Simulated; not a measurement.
Subject: the reaction energy. Reaction: KFe2(CN)6 (F-43m) → 2 Fe(CN)3 (Fm-3m) + K (bcc). A negative value means that the right-hand side lies lower.

Fe(CN)3 (Fm-3m), 14 atoms in the cell; this is a structure built by hand that this text hasn't matched to a measured one; metallic (partly filled levels) with PBE; spin state with PBE: parallel moments, net moment 2.0 μB a cell, with both Fe low-spin (in real iron(III) hexacyanoferrate(III), Berlin green, the N-bound Fe is high-spin), k-point mesh 6×6×6 on the run's own vectors.
```
CELL_PARAMETERS angstrom
      0.00000     4.94584     4.94584
      4.94584     0.00000     4.94584
      4.94584     4.94584     0.00000
ATOMIC_POSITIONS crystal
  Fe 0.00000 0.00000 0.00000
  Fe 0.50000 0.50000 0.50000
  C  0.19143 0.80857 0.19143
  C  0.80857 0.19143 0.80857
  C  0.19143 0.19143 0.80857
  C  0.80857 0.80857 0.19143
  C  0.80857 0.19143 0.19143
  C  0.19143 0.80857 0.80857
  N  0.30941 0.69059 0.30941
  N  0.69059 0.30941 0.69059
  N  0.30941 0.30941 0.69059
  N  0.69059 0.69059 0.30941
  N  0.69059 0.30941 0.30941
  N  0.30941 0.69059 0.69059
```

K (bcc, Im-3m), 1 atom in the cell, k-point mesh 16×16×16 on the run's own vectors. Conventional cell: a = b = c = 5.279 Å, α = β = γ = 90.00°.

KFe2(CN)6 (F-43m), 15 atoms in the cell; this is a structure built by hand that this text hasn't matched to a measured one; spin state with PBE: net moment 5.0 μB a cell, with the C-bound Fe low-spin and the N-bound Fe high-spin, so that the reaction energy includes a change of spin state on the N-bound Fe, k-point mesh 6×6×6 on the run's own vectors.
```xyz
15
Lattice="0.0000 5.1316 5.1316 5.1316 0.0000 5.1316 5.1316 5.1316 0.0000" Properties=species:S:1:pos:R:3 pbc="T T T"
Fe     0.0000     0.0000     0.0000
Fe     5.1316     5.1316     5.1316
C      5.1316     1.8805     5.1316
C      5.1316     8.3826     5.1316
C      5.1316     5.1316     1.8805
C      5.1316     5.1316     8.3826
C      1.8805     5.1316     5.1316
C      8.3826     5.1316     5.1316
N      5.1316     3.0548     5.1316
N      5.1316     7.2084     5.1316
N      5.1316     5.1316     3.0548
N      5.1316     5.1316     7.2084
N      3.0548     5.1316     5.1316
N      7.2084     5.1316     5.1316
K      7.6974     7.6974     7.6974
```

Computed with an electronic-structure code (plane waves, PAW), the program's default PAW set, cutoff 420 eV. The structures are at rest with PBE. Neutral cells; Fermi-Dirac smearing of at most 0.10 eV in the solids, energies taken to zero width. A dispersion term (D3(BJ), or D4 for r2SCAN) was computed beside these levels and is taken off wherever the name lacks it. Static lattices, no vibrational contributions. The structures are the rest points that the relaxations reached, not proven lowest. The d electrons get no Hubbard U. Spin states are those reached from the starting moments, not proven ground states. Where moments are parallel, another order may lie lower.

Problem. Predict the value from PBE.

Solution. 2.69 eV, for KFe2(CN)6 (F-43m) → 2 Fe(CN)3 (Fm-3m) + K (bcc).

The program is a first-principles code.
